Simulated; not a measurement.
**BeTe: response to strain**

The parent structure is BeTe in the zinc blende structure (space group F-43m, No. 216; a = 5.664 Å). Axes: x, y, z lie along the cube axes.

Strains are applied to the cell and any free atomic positions relax; under biaxial strain the out-of-plane vector relaxes too; under stress the whole cell relaxes.

All numbers come from PBE (PAW; 420 eV plane waves; scalar-relativistic without spin-orbit coupling), earlier PAW set.

Notes on the quantities. energy relative to the base: free energy F.

| variant | electron mass | volume per atom | band gap | energy relative to the base |
|---|---|---|---|---|
| base | 1.9 mₑ along k, 0.26 mₑ across (at X) | 22.71 Å³ | 2.03 eV | 0 meV/atom |
| biaxial strain −2.42 %, plane normal [001], relaxed out of plane | 1.7 mₑ along k, 0.26 mₑ across (at X) | 22.01 Å³ | 1.78 eV | +9.3 meV/atom |
| biaxial strain −1.04 %, plane normal [001], relaxed out of plane | 1.7 mₑ along k, 0.26 mₑ across (at X) | 22.41 Å³ | 1.92 eV | +1.7 meV/atom |
| biaxial strain +0.94 %, plane normal [001], relaxed out of plane | 2.0 mₑ along k, 0.27 mₑ across (at X) | 22.98 Å³ | 1.93 eV | +1.3 meV/atom |
| isotropic strain −1.73 % | 1.6 mₑ along k, 0.25 mₑ across (at X) | 21.55 Å³ | 1.90 eV | +11 meV/atom |
| isotropic strain +1.44 % | 2.2 mₑ along k, 0.26 mₑ across (at X) | 23.71 Å³ | 2.12 eV | +7.1 meV/atom |
| uniaxial strain ε_xx = +5.09 % | 2.4 mₑ along k, 0.27 mₑ across (at X) | 23.87 Å³ | 1.95 eV | +17 meV/atom |
| uniaxial strain ε_yy = −2.26 % | 1.8 mₑ along k, 0.26 mₑ across (at X) | 22.20 Å³ | 1.79 eV | +3.6 meV/atom |
| uniaxial stress, 0.5 GPa tension along z | 1.9 mₑ along k, 0.26 mₑ across (at X) | 22.78 Å³ | 2.00 eV | +0.2 meV/atom |
| tensor shear ε_yz = −3.37 % | – | 22.68 Å³ | 1.54 eV | +16 meV/atom |

Spin-orbit coupling, missing from the scalar runs, can matter with Te. Masses are band curvatures over ±0.01 Å⁻¹ around the edge. Along k means along the line from Γ to the band edge. Stability under load was not tested beyond the relaxation.
